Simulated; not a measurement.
**Smallest direct gap on the k points sampled of ScSnCN (model structure, started from the AlSiCN type, P3m1, No. 156, 4 atoms in the cell) at several levels of theory**

No measured value is used here.

```tsv
level (code)	value (eV)
LDA	1.97
PBE+SOC	1.94
PBEsol+SOC	1.91
r²SCAN+SOC	2.23
dielectric-dependent PBEsol hybrid	2.66
HSE06	2.85
PBE0	3.51
```

Computed values are for a static lattice. Levels without +SOC have no spin–orbit coupling; where heavier elements are present it shifts gaps, mostly down, and can invert bands.  The dielectric-dependent PBEsol hybrid took an exact-exchange fraction of 0.120 (1/ε∞ as computed). Values are at the PBEsol cell. Cutoffs and k meshes differ between the levels. The program's density-functional and Hartree–Fock values are scalar-relativistic unless marked +SOC, with PAW data made under PBE.

A model structure was made by putting elements into a prototype or built by hand; it is no filed structure, need not be a known phase, and can be a saddle point held by its symmetry.

The program is a first-principles code.
